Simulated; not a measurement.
Input and output of a self-consistent single point for the (100) slab of HfB2 (cut from a parent of space group no. 191; 9 atoms in the cell) (unnamed code).

Level of theory: PBE, PAW files (plane waves; the unnamed code).

```xyz
9
Lattice="3.1494 0.0000 0.0000 0.0000 3.4904 0.0000 0.0000 0.0000 21.2733" Properties=species:S:1:pos:R:3 pbc="T T T"
Hf     0.7874     0.0000     7.9092
B      2.3621     1.7452     7.0000
B      2.3621     1.7452     8.8183
Hf     2.3621     0.0000    10.6367
B      0.7874     1.7452     9.7275
B      0.7874     1.7452    11.5458
Hf     0.7874     0.0000    13.3641
B      2.3621     1.7452    12.4550
B      2.3621     1.7452    14.2733
```

Reference input (self-consistent single point, DFT, PBE, plane waves, PAW files): basis.ecutwfc = 420 eV; kpoints.mp_grid.grid = 10 9 1; hamiltonian.xc = pbe; hamiltonian.pseudopotentials = {kind: paw} (the program's default PAW files); scf.occupations.method = gaussian; scf.occupations.width = 0.1 eV. This run's input differs from it in these lines:

Unnamed-code input:
```diff
@@ -19,3 +19,3 @@
 kpoints:
-  mp_grid: { grid: [10, 9, 1] }
+  mp_grid: { grid: [12, 11, 1] }
 hamiltonian:
```

Log, with long lists cut:

```
SCF iter   1: F=—  HF=-48109.691552 eV  |F-HF|=—  |Δ(HF+E_count)|=         —  Δρ=4.96e-2  dr2=1.94e1  ethr=3.10e-3  ⟨swp⟩=8.0  Hψ=11654  notcnv=0  defer=17
all-band conjugate gradients solve this SCF's bands
preconditioner: auto → LDOS
SCF iter   2: F=—  HF=-48107.139967 eV  |F-HF|=—  |Δ(HF+E_count)|=    2.55e0  Δρ=3.93e-2  dr2=1.02e1  ethr=3.10e-3  ⟨swp⟩=4.8  Hψ=6025  notcnv=0  defer=151
   [... lines left out ...]
SCF iter   7: F=—  HF=-48105.062009 eV  |F-HF|=—  |Δ(HF+E_count)|=   7.67e-5  Δρ=1.28e-4  dr2=6.86e-5  ethr=4.35e-7  ⟨swp⟩=2.3  Hψ=3970  notcnv=0  defer=162
SCF iter   8: F=—  HF=-48105.062151 eV  |F-HF|=—  |Δ(HF+E_count)|=   1.42e-4  Δρ=3.08e-5  dr2=1.84e-6  ethr=7.15e-8  ⟨swp⟩=2.8  Hψ=4507  notcnv=0  defer=162
SCF iter   9: F=—  HF=-48105.062151 eV  |F-HF|=—  |Δ(HF+E_count)|=   5.48e-8  Δρ=1.37e-5  dr2=2.84e-7  ethr=1.92e-9  ⟨swp⟩=3.0  Hψ=5482  notcnv=0  defer=162
SCF iter  10: F=-48105.062152 eV  HF=-48105.062152 eV  |F-HF|=1.27e-7  |Δ(HF+E_count)|=   4.52e-7  Δρ=4.28e-6  dr2=2.96e-8  ethr=1.04e-10  ⟨swp⟩=19.4  Hψ=16944  notcnv=0
SCF 1 converged in 10 iterations: F = -48105.062152 eV  dr2 = 2.96e-8
Free energy (F): -48105.062152 eV
Internal energy: -48105.050290 eV  (E = F + TS)
E sigma→0 (E₀):  -48105.056221 eV
Entropy (-TS):   -0.011862 eV (-1.318 meV/atom)
Fermi energy:    3.902432 eV
--- Forces (eV/Å), atoms counted from 1 ---
  atom   1  Hf     0.00000000     0.00000000    -1.76758400
  atom   2  B      0.00000000     0.00000000     1.55789960
  atom   3  B      0.00000000     0.00000000    -0.12060614
  atom   4  Hf     0.00000000     0.00000000     0.00000000
  atom   5  B      0.00000000     0.00000000    -0.03004665
  atom   6  B      0.00000000     0.00000000     0.03004665
  atom   7  Hf     0.00000000     0.00000000     1.76758400
  atom   8  B      0.00000000     0.00000000     0.12060614
  atom   9  B      0.00000000     0.00000000    -1.55789960
--- Stress (GPa, compression-positive) ---
       -3.744081       0.000000       0.000000
        0.000000      -4.459764       0.000000
        0.000000       0.000000      -0.819733
  P = ⅓ Tr σ = -3.0079 GPa (-30.079 kbar)
  The stress holds the Pulay correction. Without it, at fixed plane waves, as pw.x and ABINIT print it: P = -3.0565 GPa
```

The run converged in 10 iterations. Against the reference run the free energy falls by 2.2 meV/atom and the largest force goes from 1.785 to 1.768 eV/Å.

The starting cell has typed, rounded lattice constants, without a prior relaxation at this level. The slab is cut from that crystal, and its faces are unrelaxed. Its lattice was rescaled by up to half a per cent. Spin-orbit coupling is off. Spin polarisation is off, though cut faces can carry moments; the slab shows no gap. Forces in this geometry exceed 1 eV/Å.

Cost on one core of a shared machine: roughly 30 s.
